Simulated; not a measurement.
beta Ga2O3: the defect Si on the Ga site (broken-bond start)

The numbers are results of PBE, PAW (plane waves to 420 eV), not measurements. The supercell holds 120 host sites (1×3×2 repeats of a cell of 20 atoms), with a 2×2×2 shifted k-point sampling for the final energies. Sites at the start: the Ga(1) site; started 0.95 Å off site, one bond broken. Energies of charged states are corrected for periodic images (point charge plus alignment at distant sites). Dielectric constants: PBE linear response of the host. Host gap at this level: 2.01 eV. These values are not converged in cell size to better than tenths of an eV. The semilocal functional narrows the gap, so deep levels can fall outside it. Spin–orbit coupling is left out. Each state is the lowest found from its start.

Formation energies E_f are given with the Fermi level at the valence-band maximum. Chemical conditions: Ga-rich (Δμ(Ga) = 0.00 eV, Δμ(Si) = -2.27 eV, bounded by alpha cristobalite; only phases computed here count, gases as isolated molecules at 0 K); O-rich (Δμ(Ga) = -4.56 eV, Δμ(Si) = -8.35 eV, bounded by alpha cristobalite; only phases computed here count, gases as isolated molecules at 0 K). Reference phases: Ga: alpha gallium, Si: silicon.

Charges with a result: +1, 0, −1. Others weren't obtained, and one of them could lie lower, also by skipping a charge.

```csv
charge,moment (μB),point group,largest move off a lattice site (Å),image correction with alignment (eV),"E_f, Ga-rich (eV)","E_f, O-rich (eV)"
+1,not spin-polarised,Cs,0.24,0.09,-1.79,-0.27
0*,quenched,Cs,0.24,–,–,–
−1*,not spin-polarised,Cs,0.24,–,–,–
```

* At this level the carrier isn't localised at the defect: at charge 0 electrons occupy the conduction band; at charge −1 electrons occupy the conduction band. Such a state is shallow or no state of the defect, and this cell gives it no level.

Point groups are those of the whole cell at tolerances of 0.03 and 0.1 Å ("near" where only the looser one holds); none is given for unsettled states.

Starting moments that weren't kept: charge 0 began with 1 μB and ended with 0.0.

No other site or start that was run ended lower by more than 0.1 eV.

Flagged in the runs: a doubtful potential alignment, a host whose relaxation on this sampling wasn't shown to rest, a strain field that reaches the edge of the cell.
